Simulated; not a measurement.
Consider this model of amorphous Si30O60 on monolayer 1H MoS2 (0001). Atoms 1 to 36 are the crystal's; the lateral cell is the crystal's, and c was held.

```
CELL_PARAMETERS angstrom
      9.55400     0.00000     0.00000
      0.00000    11.03200     0.00000
      0.00000     0.00000    20.72031
ATOMIC_POSITIONS crystal
  Mo 0.95257 0.18288 0.08304
  Mo 0.12214 0.43230 0.08344
  Mo 0.95425 0.68144 0.08423
  Mo 0.12166 0.92802 0.08455
  Mo 0.28781 0.18588 0.08405
  Mo 0.45439 0.43142 0.08394
  Mo 0.28875 0.68159 0.08447
  Mo 0.45455 0.92981 0.08408
  Mo 0.62334 0.18165 0.08192
  Mo 0.78862 0.43169 0.08306
  Mo 0.62225 0.68240 0.08483
  Mo 0.78877 0.93251 0.08470
  S  0.12149 0.09705 0.00921
  S  0.95579 0.35032 0.00738
  S  0.12183 0.60043 0.00880
  S  0.95434 0.84819 0.00908
  S  0.45442 0.09699 0.00846
  S  0.28843 0.35159 0.00735
  S  0.45569 0.59964 0.00914
  S  0.28700 0.84737 0.00909
  S  0.78897 0.09652 0.00705
  S  0.62092 0.35041 0.00739
  S  0.78793 0.59966 0.00839
  S  0.62390 0.85059 0.00983
  S  0.11952 0.09910 0.15492
  S  0.95512 0.34860 0.15817
  S  0.12169 0.59786 0.15879
  S  0.95449 0.84780 0.16032
  S  0.45615 0.10086 0.15502
  S  0.28758 0.35043 0.16012
  S  0.45587 0.59794 0.15976
  S  0.28870 0.84780 0.16035
  S  0.78775 0.10119 0.15892
  S  0.62235 0.34842 0.15858
  S  0.78754 0.59781 0.15913
  S  0.62164 0.84939 0.16043
  Si 0.90531 0.03553 0.73233
  Si 0.12386 0.19186 0.39848
  Si 0.54980 0.72896 0.50019
  Si 0.78720 0.76619 0.42125
  Si 0.09201 0.68713 0.82284
  Si 0.18257 0.69851 0.67408
  Si 0.12060 0.97312 0.62828
  Si 0.10295 0.44649 0.64435
  Si 0.87703 0.90649 0.82284
  Si 0.48292 0.94782 0.74177
  Si 0.38427 0.08866 0.62366
  Si 0.13001 0.78113 0.34284
  Si 0.82435 0.30263 0.52973
  Si 0.57759 0.94896 0.41195
  Si 0.26475 0.91862 0.51888
  Si 0.94384 0.97154 0.40076
  Si 0.26290 0.66121 0.47179
  Si 0.90742 0.36112 0.34581
  Si 0.52880 0.71864 0.65578
  Si 0.30598 0.98713 0.36660
  Si 0.75021 0.16612 0.40661
  Si 0.56891 0.32721 0.60750
  Si 0.84588 0.28067 0.66710
  Si 0.86975 0.47328 0.84878
  Si 0.10548 0.40532 0.50275
  Si 0.39055 0.77761 0.83461
  Si 0.59123 0.97134 0.88341
  Si 0.38790 0.48584 0.68818
  Si 0.59633 0.57847 0.76966
  Si 0.95298 0.57464 0.33632
  O  0.70704 0.69013 0.47808
  O  0.68251 0.85058 0.37821
  O  0.25668 0.12937 0.36100
  O  0.46111 0.10421 0.22685
  O  0.43345 0.64055 0.46491
  O  0.01180 0.56108 0.84196
  O  0.21762 0.09286 0.64416
  O  0.11373 0.96137 0.55001
  O  0.84744 0.66740 0.37155
  O  0.52905 0.87132 0.47730
  O  0.18271 0.71626 0.40957
  O  0.18379 0.83867 0.65288
  O  0.98791 0.46805 0.39155
  O  0.97842 0.02821 0.80493
  O  0.15064 0.37640 0.57876
  O  0.98328 0.79524 0.83720
  O  0.75700 0.29366 0.36401
  O  0.97516 0.99676 0.66360
  O  0.02580 0.25504 0.34301
  O  0.47055 0.97582 0.35400
  O  0.48003 0.46970 0.75299
  O  0.36095 0.64528 0.67223
  O  0.83033 0.20437 0.47270
  O  0.93276 0.41243 0.51197
  O  0.10109 0.59592 0.63059
  O  0.87541 0.22935 0.59438
  O  0.54080 0.84981 0.68628
  O  0.56941 0.00275 0.80135
  O  0.15738 0.29217 0.45615
  O  0.38397 0.98552 0.56564
  O  0.26043 0.76910 0.52712
  O  0.12635 0.67930 0.74555
  O  0.35164 0.86817 0.77279
  O  0.45698 0.06074 0.69265
  O  0.95870 0.39370 0.67715
  O  0.04860 0.07259 0.43137
  O  0.75661 0.90753 0.87646
  O  0.24487 0.70955 0.85684
  O  0.50610 0.67747 0.80871
  O  0.46483 0.44241 0.62245
  O  0.23264 0.43035 0.69675
  O  0.74075 0.54069 0.80415
  O  0.18577 0.53379 0.48860
  O  0.47038 0.85440 0.88908
  O  0.07460 0.66015 0.30314
  O  0.46523 0.21040 0.59819
  O  0.61513 0.08999 0.43393
  O  0.27795 0.95192 0.44339
  O  0.66299 0.35117 0.54233
  O  0.88242 0.46729 0.28923
  O  0.25119 0.87533 0.31986
  O  0.88894 0.87102 0.45499
  O  0.00114 0.87833 0.34635
  O  0.85788 0.17641 0.72165
  O  0.80699 0.91471 0.74798
  O  0.11497 0.10152 0.22677
  O  0.82910 0.05960 0.36580
  O  0.63105 0.62679 0.69473
  O  0.54386 0.71578 0.57888
  O  0.68083 0.32305 0.66785
```

All values below come from PBE, scalar-relativistic without spin-orbit coupling (plane waves to 420 eV, PAW).

The film was packed at random, melted and quenched by ab initio MD while the crystal's atoms were held, annealed with the faces free, and all was then relaxed with DFT. The hot cell started wider than the set density and was brought back towards it in steps. It is a model cell: composition and starting density were chosen by hand. No dispersion term was used.

Neighbours within Mo-Mo 3.04 Å, Mo-S 2.67 Å, Mo-Si 2.74 Å, Mo-O 2.42 Å, S-S 2.46 Å, S-Si 2.53 Å, S-O 2.05 Å, Si-Si 2.60 Å, Si-O 1.98 Å, O-O 1.58 Å count as bonded. Two cations that share two anions don't count as bonded, nor two that share one unless they lie closer than Mo-Mo 2.95 Å, Mo-S 2.60 Å, Mo-Si 2.66 Å, S-S 2.25 Å, S-Si 2.31 Å, Si-Si 2.38 Å.

Which bonds join crystal and film, and how many per nm² of interface (two interfaces a cell)?

S-O: 2 (0.9 per nm²).

Give the coordination and bond lengths of the film's atoms.


```yaml
Mean coordination of Si by anions: 3.90 (1 with 2, 1 with 3, 28 with 4)
Mean coordination of O: 1.98 (2 with 1, 57 with 2, 1 with 3)
Mean Si-O bond: 1.648 Å (spread 0.039 Å, 117 counted)
Bond angle at Si: mean 109.3°, spread 7.8°
Bond angle at O: mean 132.9°, spread 20.5°
```

How many Si atoms have 0, 1, 2, 3 and 4 or more oxygen neighbours?

2: 1, 3: 1, 4: 28.
